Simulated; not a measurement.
A structure of polar orthorhombic HfO2 with La and F, 48 sites off equilibrium:

```yaml
crystal:
  lattice:
    - [10.58774, 0.00000, 0.00000]
    - [0.00000, 10.13816, 0.00000]
    - [0.00000, 0.00000, 5.10122]
  atoms:
    - { symbol: La, position: [0.26056, 0.37086, 0.26531] }
    - { symbol: Hf, position: [0.26806, 0.86954, 0.25639] }
    - { symbol: Hf, position: [0.76706, 0.36641, 0.25928] }
    - { symbol: Hf, position: [0.76210, 0.87113, 0.26424] }
    - { symbol: Hf, position: [0.48613, 0.36537, 0.76607] }
    - { symbol: Hf, position: [0.48455, 0.86823, 0.76196] }
    - { symbol: Hf, position: [0.98284, 0.36336, 0.75246] }
    - { symbol: Hf, position: [0.97957, 0.86929, 0.76405] }
    - { symbol: Hf, position: [0.23399, 0.12905, 0.76548] }
    - { symbol: Hf, position: [0.23677, 0.64605, 0.73804] }
    - { symbol: Hf, position: [0.73109, 0.13530, 0.75902] }
    - { symbol: Hf, position: [0.73288, 0.63167, 0.76134] }
    - { symbol: Hf, position: [0.01325, 0.13061, 0.26558] }
    - { symbol: Hf, position: [0.00429, 0.64193, 0.26185] }
    - { symbol: Hf, position: [0.51534, 0.13502, 0.25874] }
    - { symbol: Hf, position: [0.52272, 0.63464, 0.26123] }
    - { symbol: O, position: [0.45111, 0.47065, 0.11662] }
    - { symbol: O, position: [0.43542, 0.96258, 0.12089] }
    - { symbol: O, position: [0.94253, 0.46776, 0.11144] }
    - { symbol: O, position: [0.92991, 0.96639, 0.11484] }
    - { symbol: O, position: [0.31794, 0.46911, 0.68409] }
    - { symbol: O, position: [0.31610, 0.96067, 0.61837] }
    - { symbol: O, position: [0.82100, 0.46827, 0.61075] }
    - { symbol: O, position: [0.81603, 0.96930, 0.61216] }
    - { symbol: O, position: [0.06865, 0.02428, 0.61132] }
    - { symbol: O, position: [0.07447, 0.52733, 0.59057] }
    - { symbol: O, position: [0.56856, 0.03086, 0.61348] }
    - { symbol: O, position: [0.57196, 0.53221, 0.61148] }
    - { symbol: O, position: [0.18275, 0.03181, 0.11712] }
    - { symbol: F, position: [0.17777, 0.56072, 0.10128] }
    - { symbol: O, position: [0.68113, 0.03346, 0.11050] }
    - { symbol: O, position: [0.69188, 0.53611, 0.11600] }
    - { symbol: O, position: [0.12324, 0.25457, 0.52799] }
    - { symbol: O, position: [0.13308, 0.76760, 0.48803] }
    - { symbol: O, position: [0.63553, 0.26879, 0.50710] }
    - { symbol: O, position: [0.63497, 0.76915, 0.51068] }
    - { symbol: O, position: [0.10446, 0.25645, 0.00394] }
    - { symbol: O, position: [0.11075, 0.76869, 0.99362] }
    - { symbol: O, position: [0.61794, 0.26930, 0.00984] }
    - { symbol: O, position: [0.61467, 0.76753, 0.00715] }
    - { symbol: O, position: [0.37569, 0.21751, 0.00027] }
    - { symbol: O, position: [0.36191, 0.73368, 0.00325] }
    - { symbol: O, position: [0.86134, 0.23467, 0.00639] }
    - { symbol: O, position: [0.86132, 0.73426, 0.01687] }
    - { symbol: O, position: [0.38881, 0.22528, 0.51957] }
    - { symbol: O, position: [0.38504, 0.72955, 0.50283] }
    - { symbol: O, position: [0.88074, 0.23043, 0.50627] }
    - { symbol: O, position: [0.88214, 0.73258, 0.51825] }
```

These are PBE (plane waves to 420 eV, PAW) values and carry that method's errors. No spin–orbit coupling. Its k-point mesh 2×2×4, Fermi–Dirac width 0.01 eV.

Problem. What forces act on the atoms (eV/Å, in the order given), and what is the pressure?

Solution. 
```csv
atom,Fx,Fy,Fz
La1,0.064,-0.198,0.117
Hf2,-0.150,-0.151,-0.200
Hf3,-0.016,0.079,-0.086
Hf4,-0.017,-0.045,-0.160
Hf5,-0.107,0.112,-0.096
Hf6,-0.013,-0.125,-0.102
Hf7,0.042,0.086,0.023
Hf8,0.171,0.001,-0.111
Hf9,-0.082,-0.022,-0.097
Hf10,-0.182,0.097,0.009
Hf11,0.134,-0.034,-0.090
Hf12,0.041,-0.004,-0.114
Hf13,-0.035,-0.030,-0.068
Hf14,-0.084,0.080,0.019
Hf15,-0.088,-0.010,-0.057
Hf16,-0.162,-0.164,-0.090
O17,-0.114,-0.140,0.194
O18,0.024,0.022,0.047
O19,-0.054,-0.065,-0.054
O20,-0.056,-0.049,0.022
O21,0.162,-0.099,-0.105
O22,0.036,0.078,0.079
O23,0.015,-0.009,0.031
O24,-0.005,-0.028,0.036
O25,0.016,0.006,-0.025
O26,0.125,0.077,0.087
O27,-0.007,0.099,0.040
O28,0.007,0.035,0.094
O29,-0.029,0.079,0.065
F30,0.090,-0.128,0.059
O31,-0.013,0.032,0.060
O32,0.039,0.037,0.045
O33,0.144,0.112,-0.071
O34,-0.084,0.028,0.001
O35,-0.024,0.021,-0.002
O36,0.075,0.080,0.108
O37,0.103,0.035,-0.007
O38,-0.041,0.235,-0.030
O39,0.034,0.097,0.102
O40,0.034,0.134,0.029
O41,-0.004,0.038,0.132
O42,0.049,-0.088,0.095
O43,0.035,-0.087,0.041
O44,-0.106,-0.065,0.012
O45,-0.046,0.057,0.013
O46,0.044,-0.110,0.024
O47,-0.007,-0.071,0.002
O48,0.041,-0.034,-0.019
```

Pressure: 5.77 GPa.
